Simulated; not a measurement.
Subject: the energy of one form of LaOF over another. The value is E(A) − E(B), in meV per atom.

A: LaOF (P4/nmm), 6 atoms in the cell; this is a cell from a database of computed structures that this text hasn't matched to a measured one, k-point mesh 8×8×6 on the run's own vectors.
```yaml
crystal:
  lattice:
    - [4.09487, 0.00000, 0.00000]
    - [0.00000, 4.09487, 0.00000]
    - [0.00000, 0.00000, 5.86324]
  atoms:
    - { symbol: La, position: [0.50000, 0.00000, 0.71418] }
    - { symbol: La, position: [0.00000, 0.50000, 0.28582] }
    - { symbol: O, position: [0.00000, 0.00000, 0.50000] }
    - { symbol: O, position: [0.50000, 0.50000, 0.50000] }
    - { symbol: F, position: [0.50000, 0.50000, 0.00000] }
    - { symbol: F, position: [0.00000, 0.00000, 0.00000] }
```

B: LaOF (R-3m), 6 atoms in the cell; this is a cell from a database of computed structures that this text hasn't matched to a measured one, k-point mesh 10×10×10 on the run's own vectors.
```
CELL_PARAMETERS angstrom
     -2.03283     3.52097     0.00000
     -4.06567     0.00000     0.00000
     -2.03283     1.17366     6.79137
ATOMIC_POSITIONS crystal
  La 0.74126 0.74126 0.77623
  La 0.25874 0.25874 0.22377
  O  0.62336 0.62336 0.12993
  O  0.37664 0.37664 0.87007
  F  0.87128 0.87128 0.38617
  F  0.12872 0.12872 0.61383
```

Plane-wave PAW calculations with the program, its default PAW set, cutoff 420 eV. The structures are at rest with PBE; other levels are single points on them. HSE06 runs on coarser k-point meshes, mended by the PBE difference between the two meshes. Neutral cells; Fermi-Dirac smearing of at most 0.05 eV in the solids, energies taken to zero width. The lattices are those relaxed with PBE, so at other levels the solids can be strained, which adds to the spread. A dispersion term (D3(BJ), or D4 for r2SCAN) was computed beside these levels and is taken off wherever the name lacks it. No zero-point or thermal terms. No structure search was made; lower ones may exist. Spin-orbit coupling is left out.

**Question.** Predict the value from PBE.

**Answer.** -5 meV/atom for A less B, so LaOF (P4/nmm) (A) lies lower.

**Question.** What do the other levels give, and how wide is the spread?

**Answer.** 
```
Method  value (meV/atom)  less PBE
------  ----------------  --------
HSE06                 -4         1
```

The levels shown span only 1 meV/atom, too little to tell them apart.
